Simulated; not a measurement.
Start of a relaxation of (BAs)7/(BeS)7 zinc blende (110) superlattice on BeS:

```
CELL_PARAMETERS angstrom
      3.44791     0.00000     0.00000
      0.00000     4.87601     0.00000
      0.00000     0.00000    23.88263
ATOMIC_POSITIONS crystal
  B  0.00000 0.00000 0.00000
  As 0.50000 0.25000 0.00000
  B  0.50000 0.50000 0.07067
  As 0.00000 0.75000 0.07067
  B  0.00000 0.00000 0.14135
  As 0.50000 0.25000 0.14135
  B  0.50000 0.50000 0.21202
  As 0.00000 0.75000 0.21202
  B  0.00000 0.00000 0.28269
  As 0.50000 0.25000 0.28269
  B  0.50000 0.50000 0.35336
  As 0.00000 0.75000 0.35336
  B  0.00000 0.00000 0.42404
  As 0.50000 0.25000 0.42404
  Be 0.50000 0.50000 0.49546
  S  0.00000 0.75000 0.49546
  Be 0.00000 0.00000 0.56765
  S  0.50000 0.25000 0.56765
  Be 0.50000 0.50000 0.63983
  S  0.00000 0.75000 0.63983
  Be 0.00000 0.00000 0.71202
  S  0.50000 0.25000 0.71202
  Be 0.50000 0.50000 0.78420
  S  0.00000 0.75000 0.78420
  Be 0.00000 0.00000 0.85639
  S  0.50000 0.25000 0.85639
  Be 0.50000 0.50000 0.92857
  S  0.00000 0.75000 0.92857
```

Calculation: PBE (plane waves to 420 eV, PAW). Scalar-relativistic, without spin–orbit coupling. Its k-point mesh 7×5×1, Fermi–Dirac width 0.01 eV.

Held fixed: cell quantities a, b, angles; free forces relaxed under 0.02 eV/Å.

**Question.** What does it relax into, and how much energy is released?

**Answer.** The energy falls by 0.350 eV, and the end has space group Pmm2, which the start had and the run cannot lower.

```
CELL_PARAMETERS angstrom
      3.44791     0.00000     0.00000
      0.00000     4.87601     0.00000
      0.00000     0.00000    23.95373
ATOMIC_POSITIONS crystal
  B  0.00000 0.98231 0.00008
  As 0.50000 0.23044 0.99997
  B  0.50000 0.47347 0.07119
  As 0.00000 0.72180 0.07004
  B  0.00000 0.97531 0.14098
  As 0.50000 0.22379 0.14152
  B  0.50000 0.47416 0.21202
  As 0.00000 0.72300 0.21202
  B  0.00000 0.97531 0.28305
  As 0.50000 0.22379 0.28252
  B  0.50000 0.47347 0.35285
  As 0.00000 0.72180 0.35399
  B  0.00000 0.98231 0.42396
  As 0.50000 0.23044 0.42406
  Be 0.50000 0.51599 0.49636
  S  0.00000 0.77148 0.49457
  Be 0.00000 0.02723 0.56724
  S  0.50000 0.27630 0.56902
  Be 0.50000 0.52605 0.64041
  S  0.00000 0.77613 0.63962
  Be 0.00000 0.02620 0.71202
  S  0.50000 0.27606 0.71202
  Be 0.50000 0.52605 0.78363
  S  0.00000 0.77613 0.78441
  Be 0.00000 0.02723 0.85679
  S  0.50000 0.27630 0.85502
  Be 0.50000 0.51599 0.92767
  S  0.00000 0.77148 0.92946
```
